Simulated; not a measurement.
Cubic perovskite RbZnF3, treated with PBE-D3(BJ) (PAW).

Settings: plane-wave cutoff 520 eV, 8×8×8 k mesh, Fermi–Dirac smearing 0.01 eV, scalar-relativistic PAW data made under PBE.

Pressure at four volumes; x = ln(V/14.350 Å³). One pressure is withheld.

```
V (Å³/atom)        x  P (GPa)
-----------  -------  -------
13.489       -0.0619     5.16
14.350        0.0000     0.00
14.924        0.0392    -2.58
15.211        0.0583        ?
```

Q: Pass a parabola P(x) through the three rows shown, estimate the bulk modulus and its pressure derivative near zero pressure, and predict the withheld pressure.

A: Slopes between the rows: (0.00 − (5.16))/(0.0000 − (-0.0619)) = -83.36 and (-2.58 − (0.00))/(0.0392 − (0.0000)) = -65.82 GPa. Their difference over the span 0.1011 is c = 17.54/0.1011 = 173.5 GPa, so P(x) = 5.16 + (-83.36)(x − (-0.0619)) + 173.5 (x − (-0.0619))(x − (0.0000)). At the middle row B = −dP/dx = −[-83.36 + 173.5 × 0.0619] = 72.6 GPa, and B′ = dB/dP = 2c/B = 4.8. At x = 0.0583 the parabola gives -3.64 GPa; the run gives -3.66 GPa. The Birch–Murnaghan fit to the energies at all volumes has B0 = 72.1 GPa and B′ = 4.7.

The program is an electronic-structure code.
